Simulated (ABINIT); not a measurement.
```
CELL_PARAMETERS angstrom
      5.69089     0.00000     0.00000
      0.00000     3.90916     0.00000
      0.00000     0.00000     5.71262
ATOMIC_POSITIONS crystal
  Ca 0.75000 0.50000 0.75418
  Ca 0.25000 0.50000 0.25457
  Mg 0.75000 0.00000 0.24229
  Mg 0.25000 0.00000 0.75771
```

Computed with LDA (PW92), norm-conserving pseudopotentials (PseudoDojo nc-sr-04 LDA standard) (plane waves; ABINIT).

The set-up and first iterations of an ABINIT log for CaMg (Pmm2, 4 atoms in the cell):

```
 Symmetries : space group Pm m 2 (# 25); Bravais oP (primitive ortho.)

 -outvars: echo values of preprocessed input variables --------
            acell      1.0754229175E+01  7.3872398876E+00  1.0795289144E+01 Bohr
             ecut      4.20000000E+01 Hartree
              ixc       -1012
         kptrlatt        5    0    0      0    7    0      0    0    5
          kptrlen      5.17106792E+01
            natom           4
            nband          27
            ngfft          64      45      64
             nkpt          36
            nstep          80
             nsym           4
           ntypat           2
           occopt           3
          spgroup          25
           tolvrs      1.00000000E-12
           tsmear      3.67493200E-02 Hartree
            typat      1  1  2  2
             xred      7.5000000000E-01  5.0000000000E-01  7.5418300000E-01
                       2.5000000000E-01  5.0000000000E-01  2.5457000000E-01
                       7.5000000000E-01  0.0000000000E+00  2.4229000000E-01
                       2.5000000000E-01  0.0000000000E+00  7.5771000000E-01
            znucl       20.00000   12.00000

== DATASET  1 ==================================================================

 Real(R)+Recip(G) space primitive vectors, cartesian coordinates (Bohr,Bohr^-1):
 R(1)= 10.7542292  0.0000000  0.0000000  G(1)=  0.0929867  0.0000000  0.0000000
 R(2)=  0.0000000  7.3872399  0.0000000  G(2)=  0.0000000  0.1353686  0.0000000
 R(3)=  0.0000000  0.0000000 10.7952891  G(3)=  0.0000000  0.0000000  0.0926330
 Unit cell volume ucvol=  8.5762171E+02 bohr^3
 Angles (23,13,12)=  9.00000000E+01  9.00000000E+01  9.00000000E+01 degrees

 getcut: wavevector=  0.0000  0.0000  0.0000  ngfft=  64  45  64
         ecut(hartree)=     42.000   => boxcut(ratio)=   2.03215

12 -1012 2 -1 1724                            pspcod,pspxc,lmax,lloc,mmax
     nproj     2     2     2

12 -1012 1 -1 1510                            pspcod,pspxc,lmax,lloc,mmax
     nproj     2     2     0

   1.73990018E+03                                ecore*ucvol(ha*bohr**3)

_setup2: Arith. and geom. avg. npw (full set) are   11150.074   11150.069
--- !BeginCycle
solver: {iscf: 7, nstep: 80, nline: 4, wfoptalg: 0, }
tolerances: {tolvrs: 1.00E-12, }
...

     iter   Etot(hartree)      deltaE(h)  residm     vres2
 ETOT  1  -195.91733517471    -1.959E+02 2.550E-01 6.771E+01
 ETOT  2  -196.08396369725    -1.666E-01 1.140E-02 4.196E+01
 ETOT  3  -196.08777095874    -3.807E-03 3.533E-03 4.406E+00
 ETOT  4  -196.08887145238    -1.100E-03 2.908E-03 5.533E-02
 ETOT  5  -196.08896936359    -9.791E-05 1.122E-03 7.630E-02
```

Question: How does the run end?

Answer: The run ended unconverged after 80 iterations. It gives no final result for the task that was set. The log goes on:

```
   [... 71 lines left out ...]
 ETOT 77  -196.08918262223    -8.114E-09 1.297E-06 1.574E-06
 ETOT 78  -196.08918263015    -7.923E-09 4.544E-07 1.430E-07
 ETOT 79  -196.08918263759    -7.439E-09 1.178E-06 1.708E-07
 ETOT 80  -196.08918264470    -7.108E-09 4.439E-07 3.649E-09

 Cartesian components of stress tensor (hartree/bohr^3)
  sigma(1 1)=  1.35556740E-05  sigma(3 2)=  0.00000000E+00
  sigma(2 2)=  5.91200817E-06  sigma(3 1)=  0.00000000E+00
  sigma(3 3)=  1.66529468E-05  sigma(2 1)=  0.00000000E+00
 scprqt:  WARNING -
  nstep=   80 was not enough SCF cycles to converge;
  potential residual=  3.649E-09 exceeds tolvrs=  1.000E-12

 ----iterations are completed or convergence reached----

 reduced coordinates (array xred) for    4 atoms
       0.750000000002      0.500000000000      0.754182999996
       0.250000000002      0.500000000000      0.254569999997
       0.750000000002      0.000000000000      0.242289999995
       0.250000000002      0.000000000000      0.757709999995
 cartesian forces (eV/Angstrom) at end:
    1     -0.00000000000000    -0.00000000000000    -0.10955940610712
    2     -0.00000000000000    -0.00000000000000     0.02913579995114
    3     -0.00000000000000    -0.00000000000000     0.08826221044217
    4     -0.00000000000000    -0.00000000000000    -0.00783860428619
 frms,max,avg= 4.1536951E-02 1.0955941E-01   0.000E+00  0.000E+00 -1.785E-07 e/A
 length scales= 10.754229174500  7.387239887600 10.795289143800 bohr
   [... lines left out ...]
 Fermi (or HOMO) energy (hartree) =   0.12571   Average Vxc (hartree)=  -0.30961
   [... lines left out ...]
internal            : -1.95781338268047E+02
'-kT*entropy'       : -3.07844376652208E-01
total_energy        : -1.96089182644700E+02
total_energy_eV     : -5.33585801973857E+03
band_energy         : -4.07213357527379E+01
...

-Cartesian components of stress tensor (GPa)         [Pressure= -3.5424E-01 GPa]
- sigma(1 1)=  3.98821631E-01  sigma(3 2)=  0.00000000E+00
- sigma(2 2)=  1.73937256E-01  sigma(3 1)=  0.00000000E+00
- sigma(3 3)=  4.89946527E-01  sigma(2 1)=  0.00000000E+00

 Calculation completed.
```

The starting cell comes from a database of computed structures (which also holds hypothetical and non-ambient phases and stackings), without a prior relaxation at this level. Its lattice was rescaled by up to half a per cent. One atom was moved a little off its site on purpose.

The run was DFT, LDA (PW92), plane waves, norm-conserving pseudopotentials (PseudoDojo nc-sr-04 LDA standard). Main settings of its input:

| setting | value |
|---|---|
| pseudos | [Ca.upf, Mg.upf] |
| ecut | 42 Ha |
| occopt | 3 |
| tsmear | 0.0367493 Ha |
| ngkpt | 5 7 5 |
| nshiftk | 1 |
| shiftk | 0 0 0 |
| potentials | PseudoDojo nc-sr-04 LDA standard |
| nband | 27 |
| kptopt | 1 |
| nstep | 80 |
| tolvrs | 1e-12 |
